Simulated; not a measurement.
## SrTiO3: energy against volume

SrTiO3 (cubic perovskite, Pm-3m, 12.199 Å³/atom at rest, cube axes along x, y and z) under an equal strain ε along all three axes. PBE in a plane-wave DFT program (PAW, default set), 420 eV, 8×8×8 Γ-centred mesh, Fermi-Dirac smearing 0.05 eV; ions are relaxed within the symmetry of each cell.

Here V stands for volume and E for E less E0.

```csv
volume (Å³/atom),E less E0 (meV/atom),pressure (GPa)
11.552,20.11,10.47
11.765,8.78,6.69
11.981,2.17,3.21
12.199,0.00,0.01
12.420,2.05,-2.93
12.644,8.04,-5.63
12.870,17.77,-8.10
13.330,?,?
```

**Question.** Using the third-order Birch-Murnaghan form, a cubic in V^(-2/3), estimate the missing E at V = 13.330 from the other rows, showing the fit.

**Answer.** With u = V^(-2/3) - 0.189, the rows have u = 0.006687, 0.004318, 0.001987, -0.000295, -0.002540, -0.004749, -0.006912. Least squares gives E = 0.045 + 252.26·u + 409229·u² + 258489·u³. Residuals (row less fit): 0.002, -0.005, 0.006, -0.006, 0.010, -0.009, 0.003; standard error 0.010 (degrees of freedom: 3). Its minimum lies at u = -0.000308, so V0 = (0.188692)^(-3/2) = 12.20. There d²E/du² = 818000, so B0 = (4/9) × 12.20^(-7/3) × 818000 × 0.160218 = 170 GPa (the last factor turns the table's units into GPa). At the withheld row, u = -0.011126, so E = 0.045 + 252.26 × (-0.011126) + 409229 × (-0.011126)² + 258489 × (-0.011126)³ = 47.540 meV/atom. The calculation gives 47.49 meV/atom, 0.050 meV/atom below the prediction (0.1 % of the range of E in the table). The row lies outside the fitted rows, so this is an extrapolation. From the scatter of the fitted rows alone, a prediction at this place has a standard error of 0.059 meV/atom, so the miss is 0.8 times that.

The primitive cell can neither tilt nor turn polar against its symmetry, as such crystals can under strain. Other structures, which can take over under pressure, weren't tried. SrTiO3 is here the ideal cubic form; the compound is cubic at room temperature and distorts, by tilts of its octahedra, only at low temperature. Rows are the converged runs of the series near zero and its far end; series whose fitted rows scatter by over a few per cent of the range, as at a crossing or softening among them, aren't shown in this form.
